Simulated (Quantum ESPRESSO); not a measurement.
Input and output of a self-consistent single point for the (001) slab of NbC (cut from a parent of space group no. 225; 8 atoms in the cell) (Quantum ESPRESSO).

Method: LDA (PZ), GBRV 1.5 ultrasoft (LDA) pseudopotentials (plane waves; Quantum ESPRESSO).

```xyz
8
Lattice="3.2362 0.0000 0.0000 0.0000 3.2362 0.0000 0.0000 0.0000 18.7621" Properties=species:S:1:pos:R:3 pbc="T T T"
C      1.6181     1.6181     8.2540
C      0.0000     0.0000     6.0000
C      1.6181     1.6181    12.7621
C      0.0000     0.0000    10.5081
Nb     0.0000     0.0000     8.2540
Nb     1.6181     1.6181     6.0000
Nb     0.0000     0.0000    12.7621
Nb     1.6181     1.6181    10.5081
```

Reference input (self-consistent single point, DFT, PBE, plane waves, GBRV 1.5 ultrasoft (PBE) pseudopotentials): ecutwfc = 40 Ry; ecutrho = 320 Ry; occupations = smearing; smearing = cold; degauss = 0.0036749 Ry; potentials = {C: c_pbe_v1.2.uspp.F.UPF, Nb: nb_pbe_v1.uspp.F.UPF}; K_POINTS = automatic 8 8 1 0 0 0; conv_thr = 1e-10 Ry; mixing_beta = 0.4. This run's input differs from it in these lines:

```diff
@@ -25,4 +25,4 @@
 ATOMIC_SPECIES
-C     12.0110  c_pbe_v1.2.uspp.F.UPF
-Nb    92.9064  nb_pbe_v1.uspp.F.UPF
+C     12.0110  c_lda_v1.2.uspp.F.UPF
+Nb    92.9064  nb_lda_v1.uspp.F.UPF
 ATOMIC_POSITIONS {crystal}
```

The program printed (abridged):

```
     Self-consistent Calculation

     iteration #  1     ecut=    40.00 Ry     beta= 0.40

     negative rho (up, down):  8.832E-04 0.000E+00

     total energy              =    -516.81422338 Ry
     estimated scf accuracy    <       5.34551889 Ry

     iteration #  2     ecut=    40.00 Ry     beta= 0.40

     negative rho (up, down):  8.214E-04 0.000E+00

     total energy              =    -515.53052845 Ry
     estimated scf accuracy    <      19.30954532 Ry

     iteration #  3     ecut=    40.00 Ry     beta= 0.40

     negative rho (up, down):  8.129E-04 0.000E+00

     total energy              =    -516.47641575 Ry
     estimated scf accuracy    <      38.52924699 Ry

   [... 18 blocks of this kind left out ...]

     iteration # 22     ecut=    40.00 Ry     beta= 0.40

     negative rho (up, down):  1.046E-03 0.000E+00

     total energy              =    -518.57223408 Ry
     estimated scf accuracy    <          3.4E-10 Ry

     iteration # 23     ecut=    40.00 Ry     beta= 0.40

     negative rho (up, down):  1.046E-03 0.000E+00
     End of self-consistent calculation

     the Fermi energy is     6.5026 ev

!    total energy              =    -518.57223408 Ry
     estimated scf accuracy    <          1.9E-11 Ry
     smearing contrib. (-TS)   =       0.00002101 Ry
     internal energy E=F+TS    =    -518.57225509 Ry

     convergence has been achieved in  23 iterations

     negative rho (up, down):  1.046E-03 0.000E+00

     Forces acting on atoms (cartesian axes, Ry/au):

     atom    1 type  1   force =     0.00000000    0.00000000   -0.04717782
     atom    2 type  1   force =     0.00000000    0.00000000   -0.02314156
     atom    3 type  1   force =     0.00000000    0.00000000    0.02314156
     atom    4 type  1   force =     0.00000000    0.00000000    0.04717782
     atom    5 type  2   force =     0.00000000    0.00000000    0.00082447
   [... lines left out ...]
     Total force =     0.185757     Total SCF correction =     0.000021
   [... lines left out ...]

     negative rho (up, down):  1.046E-03 0.000E+00
          total   stress  (Ry/bohr**3)                   (kbar)     P=     -151.63
  -0.00114819   0.00000000   0.00000000         -168.90        0.00        0.00
   0.00000000  -0.00114819   0.00000000            0.00     -168.90        0.00
   0.00000000   0.00000000  -0.00079591            0.00        0.00     -117.08

   JOB DONE.
```

The run converged in 23 iterations. Against the reference run the largest force goes from 2.680 to 3.095 eV/Å.

The starting cell comes from a database of computed structures (which also holds hypothetical and non-ambient phases and stackings), without a prior relaxation at this level. The slab is cut from that crystal, and its faces are unrelaxed. Its lattice was rescaled in the plane by a random factor within 2.5 % of one. Spin polarisation is off. Forces in this geometry exceed 1 eV/Å.

Cost on one core of a shared machine: roughly 2 min.
